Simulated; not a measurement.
# A computed series for TiCo: thickness series

The parent structure is TiCo in the CsCl type structure (space group Pm-3m, No. 221; ferromagnetic in this PBEsol calculation, whereas real stoichiometric TiCo is a paramagnet).

```
CELL_PARAMETERS angstrom
      2.94054     0.00000     0.00000
      0.00000     2.94054     0.00000
      0.00000     0.00000     2.94054
ATOMIC_POSITIONS crystal
  Ti 0.00000 0.00000 0.00000
  Co 0.50000 0.50000 0.50000
```

Cartesian axes are those of the cell as printed.

Free-standing slabs (2 atom(s) a layer) normal to [110] with 15 Å of vacuum; in-plane cell held at bulk.

All numbers come from PBEsol/PAW, no SOC.

Notes on the quantities. excess energy per area of both faces: slab less bulk energy over the cell's area: twice a surface energy; uncertain by up to 0.2 J/m².

```csv
variant,thickness between the outermost nuclei,largest site moment,magnetic state,excess energy per area of both faces,shortest interatomic distance
base,–,0.75 μB,ferromagnetic,–,2.547 Å
1 layer,–,1.12 μB,ferrimagnetic,–,2.547 Å
2 layers,2.13 Å,0.00 μB,non-magnetic,3.97 J/m²,2.357 Å
3 layers,4.26 Å,0.00 μB,non-magnetic,4.1 J/m²,2.370 Å
4 layers,6.33 Å,0.00 μB,non-magnetic,4.0 J/m²,2.345 Å
5 layers,8.38 Å,0.00 μB,non-magnetic,4.0 J/m²,2.342 Å
6 layers,10.50 Å,0.64 μB,ferromagnetic,4.0 J/m²,2.349 Å
```

Other magnetic orders, which the real material may have, were not ruled out. The excess energy carries the mismatch between the slab's and the bulk's meshes. Whether these cells are dynamically stable was not tested. Starting moments died away, wholly or in part, for 2 layers, 3 layers, 4 layers and 5 layers and more; another magnetic solution may exist.
